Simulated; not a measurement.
Base system: IrO$_{2}$ in the rutile structure (space group P4_2/mnm, No. 136; a = 4.529 Å, c = 3.180 Å).

Structures relaxed with the program, PBE, PAW, cutoff 420 eV, no spin-orbit coupling.

Base:

Simulated powder pattern, Mo Kα, λ = 0.71073 Å (kinematic, ideal powder, no thermal factors, no anomalous dispersion; the 14 strongest lines at most, above 2 %, up to 2θ = 40°):

```csv
2θ (°),I/Imax (%),hkl
12.74,99,(110)
15.70,100,(101)
18.06,31,(200)
24.01,80,(211)
25.64,18,(220)
25.83,9.8,(002)
28.73,20,(310)
28.90,23,(112)
30.21,24,(301)
31.70,14,(202)
35.42,20,(321)
36.58,5.4,(400)
36.72,12,(222)
39.02,16,(312)
```

After one change:

Simulated powder pattern, Mo Kα, λ = 0.71073 Å (kinematic, ideal powder, no thermal factors, no anomalous dispersion; the 14 strongest lines at most, above 2 %, up to 2θ = 40°):

| 2θ (°) | I/Imax (%) |
|---|---|
| 12.70 | 100 |
| 15.67 | 100 |
| 18.00 | 31 |
| 23.95 | 80 |
| 25.56 | 18 |
| 25.80 | 9.8 |
| 28.64 | 21 |
| 28.85 | 23 |
| 30.12 | 24 |
| 31.63 | 14 |
| 35.31 | 20 |
| 36.63 | 12 |
| 38.92 | 16 |
| 39.90 | 16 |

Q: Which change produced these results?
(A) pressure 4.2 GPa
(B) pressure 60 GPa
(C) pressure −2 GPa
(D) pressure 1.8 GPa

A: C, pressure −2 GPa. Its volume per atom is 10.96 Å³ against 10.87 Å³, and its space group is P4_2/mnm (No. 136).

Load acts through the strain it causes; cell and atoms are relaxed under it. Whether these cells are dynamically stable was not tested. Competing high-pressure phases were not computed. No Hubbard U is applied, and correlation can decide whether such a compound is a metal. All final runs are without spin polarisation.
